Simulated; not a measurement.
Start of a relaxation of (ZnSe)15/(ZnTe)3 zinc blende (110) superlattice on InP:

```
CELL_PARAMETERS angstrom
      4.21475     0.00000     0.00000
      0.00000     5.95575     0.00000
      0.00000     0.00000    36.34585
ATOMIC_POSITIONS crystal
  Zn 0.00000 0.00000 0.00000
  Se 0.50000 0.25000 0.00000
  Zn 0.50000 0.50000 0.05434
  Se 0.00000 0.75000 0.05434
  Zn 0.00000 0.00000 0.10869
  Se 0.50000 0.25000 0.10869
  Zn 0.50000 0.50000 0.16303
  Se 0.00000 0.75000 0.16303
  Zn 0.00000 0.00000 0.21737
  Se 0.50000 0.25000 0.21737
  Zn 0.50000 0.50000 0.27171
  Se 0.00000 0.75000 0.27171
  Zn 0.00000 0.00000 0.32606
  Se 0.50000 0.25000 0.32606
  Zn 0.50000 0.50000 0.38040
  Se 0.00000 0.75000 0.38040
  Zn 0.00000 0.00000 0.43474
  Se 0.50000 0.25000 0.43474
  Zn 0.50000 0.50000 0.48908
  Se 0.00000 0.75000 0.48908
  Zn 0.00000 0.00000 0.54343
  Se 0.50000 0.25000 0.54343
  Zn 0.50000 0.50000 0.59777
  Se 0.00000 0.75000 0.59777
  Zn 0.00000 0.00000 0.65211
  Se 0.50000 0.25000 0.65211
  Zn 0.50000 0.50000 0.70646
  Se 0.00000 0.75000 0.70646
  Zn 0.00000 0.00000 0.76080
  Se 0.50000 0.25000 0.76080
  Zn 0.50000 0.50000 0.81878
  Te 0.00000 0.75000 0.81878
  Zn 0.00000 0.00000 0.88040
  Te 0.50000 0.25000 0.88040
  Zn 0.50000 0.50000 0.94202
  Te 0.00000 0.75000 0.94202
```

Level of theory: PBE (plane waves to 420 eV, PAW). No spin–orbit coupling. Its k-point mesh 6×4×1, Fermi–Dirac width 0.01 eV.

Held fixed: cell quantities a, b, angles; free forces relaxed under 0.02 eV/Å.

**Question.** What does it relax into, and how much energy is released?

**Answer.** The energy falls by 0.211 eV, and the end has space group Pmm2, which the start had and the run cannot lower.

```
CELL_PARAMETERS angstrom
      4.21475     0.00000     0.00000
      0.00000     5.95575     0.00000
      0.00000     0.00000    36.39735
ATOMIC_POSITIONS crystal
  Zn 0.00000 0.01095 0.00098
  Se 0.50000 0.24628 0.99999
  Zn 0.50000 0.50802 0.05392
  Se 0.00000 0.74840 0.05451
  Zn 0.00000 0.00684 0.10879
  Se 0.50000 0.24898 0.10835
  Zn 0.50000 0.50607 0.16283
  Se 0.00000 0.74839 0.16301
  Zn 0.00000 0.00601 0.21736
  Se 0.50000 0.24830 0.21724
  Zn 0.50000 0.50581 0.27164
  Se 0.00000 0.74808 0.27168
  Zn 0.00000 0.00575 0.32604
  Se 0.50000 0.24804 0.32602
  Zn 0.50000 0.50569 0.38040
  Se 0.00000 0.74798 0.38040
  Zn 0.00000 0.00575 0.43476
  Se 0.50000 0.24804 0.43478
  Zn 0.50000 0.50581 0.48916
  Se 0.00000 0.74808 0.48912
  Zn 0.00000 0.00601 0.54344
  Se 0.50000 0.24830 0.54356
  Zn 0.50000 0.50607 0.59796
  Se 0.00000 0.74839 0.59779
  Zn 0.00000 0.00684 0.65201
  Se 0.50000 0.24898 0.65245
  Zn 0.50000 0.50802 0.70688
  Se 0.00000 0.74840 0.70629
  Zn 0.00000 0.01095 0.75982
  Se 0.50000 0.24628 0.76081
  Zn 0.50000 0.47902 0.81772
  Te 0.00000 0.74529 0.81870
  Zn 0.00000 0.98070 0.88040
  Te 0.50000 0.24518 0.88040
  Zn 0.50000 0.47902 0.94308
  Te 0.00000 0.74529 0.94210
```
